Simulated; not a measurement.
We consider cubic perovskite BaLiF₃, described by HSE06 (PAW).

Settings: plane-wave cutoff 460 eV, 6×6×6 k mesh, Fermi–Dirac smearing 0.01 eV, scalar-relativistic PAW data made under PBE.

The direct gap at Γ against volume; x = 100 ln(V/12.882 Å³). One gap is withheld.

```json
[
 {"V (Å³/atom)": "12.124", "x": "-6.06", "gap (eV)": "8.814"},
 {"V (Å³/atom)": "12.443", "x": "-3.47", "gap (eV)": "8.773"},
 {"V (Å³/atom)": "12.882", "x": "0.00", "gap (eV)": "8.713"},
 {"V (Å³/atom)": "13.081", "x": "1.53", "gap (eV)": "8.685"},
 {"V (Å³/atom)": "13.400", "x": "3.94", "gap (eV)": "?"}
]
```

Question: Fit a straight line to the rows shown, give the volume deformation potential and predict the withheld gap.

Answer: Means of the 4 rows: x̄ = -2.000, ȳ = 8.7462 eV. Σ(x − x̄)(y − ȳ) = -0.5971 and Σ(x − x̄)² = 35.105, so the slope is -0.0170 eV per unit of x, and dE_g/d ln V = -1.7 eV. At x = 3.94: 8.7462 + (-0.0170) × (3.94 − (-2.000)) = 8.645 eV. The run gives 8.638 eV, 0.007 eV below the line, as the curve bends the same way over all rows.

Spin–orbit coupling is not included.

Note: each row is a single point with the cell held cubic and the atoms on their ideal sites; distorted structures were not tried.
